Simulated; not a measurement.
Start from CuI in the zinc blende structure (space group F-43m, No. 216; a = 5.939 Å).

All numbers come from Kohn–Sham DFT with the PBEsol functional, run with PAW and 420 eV plane waves, no spin-orbit coupling.

```
level   lattice parameter a
------  -------------------
PBEsol              5.939 Å
```

Question: From these computed values, estimate the measured ones, and say how each level misses.

Answer: Measured: lattice parameter a 6.053 Å (temperature not stated; as listed in arXiv:2305.18931). Computed minus measured — lattice parameter a: PBEsol -1.9 %. Measured values not marked as corrected hold thermal and zero-point effects that the static-lattice runs lack.

No phonon test of stability was made. All final runs are without spin polarisation.
